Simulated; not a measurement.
DFT, PBE, plane waves, the program's default PAW files, spin-polarised: Ni(111) slab of 5 layers, 2x2, atoms displaced (Ni20), unrelaxed, 20 atoms, spin-polarised from a ferromagnetic start (1 μB on Ni). Basis and mesh were picked for this test and aren't claimed converged.

```json
{
  "cell": "4.98, 4.98, 22.14 Å; 90, 90, 60°",
  "distance_to_the_nearest_atom": "2.38 to 2.46 Å",
  "task": "single point",
  "k mesh": "6×6×1",
  "hamiltonian.xc": "pbe",
  "kind_of_files": "paw",
  "scf.occupations.method": "fermi_dirac",
  "scf.occupations.width": "0.1 eV",
  "output.forces": "true",
  "magnetization.spin_polarized": "true",
  "memory maximum (--max-ram)": "200GiB",
  "accuracy": "medium (default)",
  "basis.precision": "auto (default)",
  "basis.xc_grid": "2 (default)",
  "scf.eigensolver.kind": "auto (default)",
  "scf.convergence.dr2_threshold": "1e-07 (default)",
  "scf.lower_state_search": "light (default)",
  "k-points after symmetry (for each spin)": "20",
  "bands_at_the_start": "228",
  "electrons": "360",
  "plane waves at Γ": "9295",
  "cutoff (eV)": "420",
  "FFT grid": "36×36×150",
  "symmetry_operations": "1"
}
```

Hardware: AMD EPYC (Zen 5), 96 cores on 1 socket, no SMT, 12 L3 cache groups; 94 cores' worth of CPU time may be used.

Wall times, medians of two to five repeats, each run alone on the node (launch to exit). Processes are pinned to neighbouring cores unless said otherwise. The build: release build for x86-64 with AVX-512, one process with threads; another build can shift the numbers. Scratch files lie in a memory file system.

First run (32 threads, scf.mixing.preconditioner = auto (default), scf.mixing.algorithm = auto (default)):

```
── phase timings ───────────────────────
phase                  total
diag                 13.125s
density               0.533s
mixing                0.437s
complement_search     0.233s
forces                0.221s
potential             0.172s
fermi                 0.019s
energy_assemble       0.007s
xc_out                0.005s
energy                0.004s
paw_out               0.002s
hubbard               0.000s
work_function         0.000s
efg                   0.000s
charged_cell          0.000s
Σ                    14.758s
```

Second run:

```
── phase timings ───────────────────────
phase                  total
diag                 41.746s
density               2.643s
eigenvalue_check      1.129s
potential             0.606s
complement_search     0.236s
mixing                0.235s
forces                0.221s
fermi                 0.072s
xc_out                0.049s
paw_out               0.028s
energy                0.015s
energy_assemble       0.007s
hubbard               0.000s
work_function         0.000s
efg                   0.000s
charged_cell          0.000s
Σ                    46.987s
```

### Question
Which of these changes turns the first timing block into the second?
(A) scf.mixing.preconditioner = kerker
(B) scf.mixing.algorithm = broyden
(C) scf.mixing.algorithm = anderson
(D) scf.mixing.preconditioner = none

### Answer
A, scf.mixing.preconditioner = kerker. The largest move is in band solves (diag): 13 s to 42 s. The band solves carry the change: the iterations make 302903 against 860512 applications of H to a band, at 0.043 against 0.049 ms of diag time each. What the program resolved moves too: family of the preconditioner from LDOS to Kerker. The other changes gave 19 s (scf.mixing.algorithm = anderson), 18 s (scf.mixing.algorithm = broyden), 30 s (scf.mixing.preconditioner = none), against 54 s here and 18 s at first.

Keys are those of the program.
